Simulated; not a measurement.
**A computed series for Cs: response to strain**

Take Cs in the bcc (W type) structure (space group Im-3m, No. 229; relaxed with 0.1 eV smearing) as the base.

```yaml
crystal:
  lattice:
    - [-3.00358, 3.00358, 3.00358]
    - [3.00358, -3.00358, 3.00358]
    - [3.00358, 3.00358, -3.00358]
  atoms:
    - { symbol: Cs, position: [0.00000, 0.00000, 0.00000] }
```

Cartesian axes are those of the cell as printed.

Strains are applied to the cell and any free atomic positions relax; under biaxial strain the out-of-plane vector relaxes too.

Method: PBEsol, scalar-relativistic without spin-orbit coupling.

Candidates:
(a) biaxial strain +3.00 %, plane normal [001], relaxed out of plane
(b) biaxial strain +2.00 %, plane normal [001], relaxed out of plane
(c) biaxial strain −1.50 %, plane normal [001], relaxed out of plane
(d) biaxial strain −2.00 %, plane normal [001], relaxed out of plane
(e) biaxial strain −2.50 %, plane normal [001], relaxed out of plane

Q: Order them by out-of-plane strain, lowest first.

A: (a) biaxial strain +3.00 %, plane normal [001], relaxed out of plane (-4.09 %), (b) biaxial strain +2.00 %, plane normal [001], relaxed out of plane (-2.88 %), (c) biaxial strain −1.50 %, plane normal [001], relaxed out of plane (+2.75 %), (d) biaxial strain −2.00 %, plane normal [001], relaxed out of plane (+3.75 %), (e) biaxial strain −2.50 %, plane normal [001], relaxed out of plane (+4.79 %)

Stability against distortions was not tested. The final runs are not spin-polarised.
